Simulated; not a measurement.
The reference is SrCl2 in the fluorite structure (space group Fm-3m, No. 225; a = 7.041 Å). Axes: x, y, z lie along the cube axes.

Level of theory: PBE (PAW; 420 eV plane waves; no spin-orbit coupling).

For the base:

* **Band gap**: 5.24 eV
* **Smallest direct gap**: 5.52 eV

The change: tensor shear ε_xy = +1.14 % (engineering shear γ = 0.0228); the atoms relax in the strained cell.

Problem. What does the calculation give for the band gap and smallest direct gap after the change?

Solution. The band gap stays 5.24 eV; the smallest direct gap stays 5.52 eV.

No phonon test of stability was made.
